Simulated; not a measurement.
1T (CdI2-type) MgBr2 was calculated with PBE (PAW).

Numerical settings: plane-wave cutoff 500 eV, scalar-relativistic PAW data made under PBE.

Computed at the level's own relaxed cell.

### Question
Predict the equilibrium volume per atom, lattice parameter a and lattice parameter c.

### Answer

- equilibrium volume per atom: 31.55 Å³/atom
- lattice parameter a: 3.883 Å
- lattice parameter c: 7.249 Å

Note: the cell comes from a level without a dispersion term, which matters for the spacing of layers, chains or molecules; the volume lies 20 % above that of the published cell; the cell has widely spaced layers and the level no dispersion term, so their spacing and the moduli can rest on weak binding.

It cost about 2.1 core-minutes (a rough figure) of CPU time.
